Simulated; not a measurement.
Subject: the surface energy of the Mg(0001) slab, the mean of its two faces. Reaction: 10 Mg (hcp) → cell A.

Cell A: a slab of Mg (hcp, P6₃/mmc) cut along (0001), 10 atoms, hexagonal cell of 3.20 Å (8.8 Å²), symmetry P-3m1, 23.5 Å thick under 16 Å of vacuum, in-plane vectors held at the crystal's; planes from bottom to top: Mg × 10; all atoms within 0.5 Å of the crystal's sites, so no reconstruction; spin state with PBE: run without spin, k-point mesh 16×16×1.
```
Mg
1.0
    3.19519     0.00000     0.00000
   -1.59760     2.76712     0.00000
    0.00000     0.00000    39.42475
Mg
10
Direct
  0.33333   0.66667   0.20237
  0.66667   0.33333   0.26923
  0.33333   0.66667   0.33549
  0.66667   0.33333   0.40133
  0.33333   0.66667   0.46712
  0.66667   0.33333   0.53288
  0.33333   0.66667   0.59867
  0.66667   0.33333   0.66451
  0.33333   0.66667   0.73077
  0.66667   0.33333   0.79763
```

Reference: Mg (hcp, P6₃/mmc), 2 atoms in the cell, a perfect crystal on lattice vectors that match the other cells', k-point mesh 16×16×9 on the run's own vectors.

All numbers come from an electronic-structure code, plane waves with PAW, the program's default PAW set, cutoff 420 eV. The structures are at rest with PBE, within the held lattices; other levels are single points on them. Neutral cells; Fermi-Dirac smearing of at most 0.10 eV in the solids, energies taken to zero width. The lattices are those relaxed with PBE, so at other levels the solids can be strained, which adds to the spread. A dispersion term (D3(BJ), or D4 for r2SCAN) was computed beside these levels and is taken off wherever the name lacks it. No zero-point or thermal terms. The structures are the rest points that the relaxations reached, not proven lowest. Values are for these cell sizes.

### Question
Give the value at the level PBE.

### Answer
0.53 J/m², for 10 Mg (hcp) → cell A.

### Question
How does the value move with the functional?

### Answer
| Method | value (J/m²) | less PBE |
|---|---|---|
| PBE+D3(BJ) | 0.76 | 0.23 |

The levels span 0.23 J/m², from PBE (0.53) to PBE+D3(BJ) (0.76).
